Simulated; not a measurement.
**BeSe: energy against strain**

BeSe (zinc blende, F-43m, 17.349 Å³/atom at rest) under an equal strain ε in the (001) plane with the normal axis free, as in a coherent film. PBE in a plane-wave DFT program (PAW, default set), 420 eV, 11×11×11 Γ-centred mesh, Fermi-Dirac smearing 0.05 eV; ions are relaxed within the symmetry of each cell.

Here s stands for strain and y for E less E0.

| strain (%) | E less E0 (meV/atom) |
|---|---|
| -3.00 | ? |
| -1.50 | 3.52 |
| -1.00 | 1.55 |
| -0.50 | 0.38 |
| 0.00 | 0.00 |
| 0.50 | 0.36 |
| 1.00 | 1.46 |
| 1.50 | 3.25 |

The 7 complete rows are fitted with a parabola, y against s. Least squares gives y = -0.003 - 0.0721·s + 1.5062·s². Residuals (row less fit): 0.026, -0.025, -0.030, 0.003, 0.022, 0.029, -0.028; standard error 0.033 (degrees of freedom: 4). Twice the quadratic coefficient over the volume, 2 × 1.5062 meV × 10⁴ × 0.1602 / 17.349 Å³, is twice the biaxial elastic modulus of this plane = 278 ± 3 GPa.

Predict the withheld y at s = -3.00 from the fit, and compare with the calculation.

y = -0.003 - 0.0721 × (-3.0) + 1.5062 × (-3.0)² = 13.769 meV/atom. The calculation gives 14.54 meV/atom, 0.771 meV/atom above the prediction (5.3 % of the range of y in the table). The row lies outside the fitted rows, so this is an extrapolation. From the scatter of the fitted rows alone, a prediction at this place has a standard error of 0.126 meV/atom, so the miss is 6.1 times that.

One order more, fitted to all 13 runs of the series, follows each within 0.01, so the miss is the next term of a smooth law. Rows are the converged runs of the series near zero and its far end; series whose fitted rows scatter by over a few per cent of the range, as at a crossing or softening among them, aren't shown in this form. Most that stay on the fit to the last digits aren't either.
